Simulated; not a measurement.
# (CdO)17/(ZrN)3 rock salt (001) superlattice on ZrN

A (001) superlattice of 17 layers of CdO and 3 of ZrN (both in the rock salt type), in-plane lattice that of ZrN; the cell holds Cd17O17Zr3N3.

All values below come from PBE (plane waves to 420 eV, PAW). Spin–orbit coupling is left out. Its k-point mesh 11×11×1, Fermi–Dirac width 0.05 eV.

- period = 51.77 Å
- in-plane lattice vector = 3.250 Å
- strain of bulk CdO held on this lattice, in plane and along the normal = -3.59 %, then +4.44 %

```yaml
crystal:
  lattice:
    - [3.25033, 0.00000, 0.00000]
    - [0.00000, 3.25033, 0.00000]
    - [0.00000, 0.00000, 51.77302]
  atoms:
    - { symbol: Cd, position: [0.00000, 0.00000, 0.00369] }
    - { symbol: O, position: [0.50000, 0.50000, 0.99049] }
    - { symbol: Cd, position: [0.50000, 0.50000, 0.05710] }
    - { symbol: O, position: [0.00000, 0.00000, 0.04648] }
    - { symbol: Cd, position: [0.00000, 0.00000, 0.10911] }
    - { symbol: O, position: [0.50000, 0.50000, 0.10107] }
    - { symbol: Cd, position: [0.50000, 0.50000, 0.16013] }
    - { symbol: O, position: [0.00000, 0.00000, 0.15378] }
    - { symbol: Cd, position: [0.00000, 0.00000, 0.21000] }
    - { symbol: O, position: [0.50000, 0.50000, 0.20540] }
    - { symbol: Cd, position: [0.50000, 0.50000, 0.25912] }
    - { symbol: O, position: [0.00000, 0.00000, 0.25588] }
    - { symbol: Cd, position: [0.00000, 0.00000, 0.30762] }
    - { symbol: O, position: [0.50000, 0.50000, 0.30559] }
    - { symbol: Cd, position: [0.50000, 0.50000, 0.35576] }
    - { symbol: O, position: [0.00000, 0.00000, 0.35481] }
    - { symbol: Cd, position: [0.00000, 0.00000, 0.40378] }
    - { symbol: O, position: [0.50000, 0.50000, 0.40378] }
    - { symbol: Cd, position: [0.50000, 0.50000, 0.45179] }
    - { symbol: O, position: [0.00000, 0.00000, 0.45275] }
    - { symbol: Cd, position: [0.00000, 0.00000, 0.49994] }
    - { symbol: O, position: [0.50000, 0.50000, 0.50196] }
    - { symbol: Cd, position: [0.50000, 0.50000, 0.54844] }
    - { symbol: O, position: [0.00000, 0.00000, 0.55167] }
    - { symbol: Cd, position: [0.00000, 0.00000, 0.59755] }
    - { symbol: O, position: [0.50000, 0.50000, 0.60215] }
    - { symbol: Cd, position: [0.50000, 0.50000, 0.64743] }
    - { symbol: O, position: [0.00000, 0.00000, 0.65378] }
    - { symbol: Cd, position: [0.00000, 0.00000, 0.69845] }
    - { symbol: O, position: [0.50000, 0.50000, 0.70649] }
    - { symbol: Cd, position: [0.50000, 0.50000, 0.75046] }
    - { symbol: O, position: [0.00000, 0.00000, 0.76108] }
    - { symbol: Cd, position: [0.00000, 0.00000, 0.80386] }
    - { symbol: O, position: [0.50000, 0.50000, 0.81707] }
    - { symbol: Zr, position: [0.50000, 0.50000, 0.85759] }
    - { symbol: N, position: [0.00000, 0.00000, 0.85968] }
    - { symbol: Zr, position: [0.00000, 0.00000, 0.90378] }
    - { symbol: N, position: [0.50000, 0.50000, 0.90378] }
    - { symbol: Zr, position: [0.50000, 0.50000, 0.94996] }
    - { symbol: N, position: [0.00000, 0.00000, 0.94788] }
```
